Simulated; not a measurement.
Abridged output:

```
Relaxation: its limit of steps is 60 (relax.max_steps)
Pseudopotential: Al, paw, valence charge 3
Pseudopotential: B, paw, valence charge 3
Crystal: 3 atoms, lattice volume = 25.356 Å³
Basis set: ecut = 420 eV, 491 PW (Γ), exchange–correlation on 48×48×48 points (8 copies of the dense FFT grid, shifted against one another)
Bands: 9, of which v1, the nominal top of the filled ones, is band 5 counted from 1 (4 counted from 0)
Symmetry: 24 space group operations
k-points: 296 of 4536
Functional: x = pbe(κ = 0.804, μ = 0.2195149727645171), c = pbe(β = 0.06672455060314922)
SCF iter   1: F=—  HF=-849.459861 eV  |F-HF|=—  |Δ(HF+E_count)|=         —  Δρ=2.86e-3  dr2=2.05e-3  ethr=1.77e-3  ⟨swp⟩=5.5  Hψ=18173  notcnv=0
SCF iter   2: F=—  HF=-849.459696 eV  |F-HF|=—  |Δ(HF+E_count)|=   1.65e-4  Δρ=1.65e-3  dr2=7.09e-4  ethr=2.28e-5  ⟨swp⟩=1.2  Hψ=5168  notcnv=0
SCF 1 converged in 6 iterations: F = -849.459559 eV  dr2 = 5.89e-11
relax step   1: F+E_penalty+E_count = -849.45955885 eV  Δ(F+E_penalty+E_count) = +0.000e0 eV  max|allowed force component| = 6.168e-17 eV/Å  Δτ_max = 0.0000 Å  P = +3.000 GPa  Ω = 25.356 Å³  (6 SCF iters, dr2 threshold 1.00e-7 eV, accepted)
[... steps on the carried basis left out ...]
relax step   8: F+E_penalty+E_count = -849.45301009 eV  Δ(F+E_penalty+E_count) = +6.172e-6 eV  max|allowed force component| = 3.084e-17 eV/Å  Δτ_max = 0.0000 Å  P = +5.000 GPa  Ω = 25.093 Å³  stress off target by 1.02e-4 GPa  SCF on the basis re-selected at this cell (its energy is not comparable with the rows above)  (4 SCF iters)
SCF converged after 4 iterations
Free energy (F): -849.453010 eV
Internal energy: -849.450001 eV  (E = F + TS)
E sigma→0 (E₀):  -849.451506 eV
Entropy (-TS):   -0.003009 eV (-1.003 meV/atom)
Fermi energy:    12.154278 eV
--- Forces (eV/Å), atoms counted from 1 ---
  atom   1  Al    -0.00000000     0.00000000     0.00000000
  atom   2  B     -0.00000000    -0.00000000     0.00000000
  atom   3  B      0.00000000     0.00000000    -0.00000000
--- Stress (GPa, compression-positive) ---
        5.000102      -0.000000       0.000000
       -0.000000       5.000102       0.000000
        0.000000       0.000000       5.000010
  P = ⅓ Tr σ = 5.0001 GPa (50.001 kbar)
--- Relaxed structure (6 steps of the walk, 6 accepted, 2 SCFs on fresh bases) ---
  cell:  # Å, volume = 25.0929 Å³
    - [2.986851250648231, -2.878899978191078e-11, 4.104390340346656e-30]
    - [-1.4934256252991833, 2.586689060401084, -3.687496737397994e-19]
    - [3.5663004377370637e-34, -4.6404421864624845e-19, 3.2478269161739517]
  atoms:
    - { symbol: Al, position: [-1.2686328065872748e-35, -6.058837151601555e-36, 0.0] }
    - { symbol: B, position: [0.6666666666666667, 0.33333333333333337, 0.5] }
    - { symbol: B, position: [0.33333333333333337, 0.6666666666666667, 0.5] }
```

**Question.** What was computed, and what are the main results?

**Answer.** AlB2, 3 atoms in the cell, with the program, PBE, PAW, cutoff 420 eV, scalar-relativistic without spin-orbit coupling, from a series relaxed to a target (pressure 5 GPa). The last SCF converged to F = -849.453010 eV, or -283.1510 eV per atom, at a pressure of 5.00 GPa. The total energy compares only with runs of the same code, potentials and settings.

Load acts through the strain it causes; cell and atoms are relaxed under it. Whether these cells are dynamically stable was not tested. No other phases were tried under pressure. The final runs are not spin-polarised. The cell was made from AlB₂ (space group P6/mmm, No. 191) by this change: pressure 5 GPa.

Keys are those of the program.
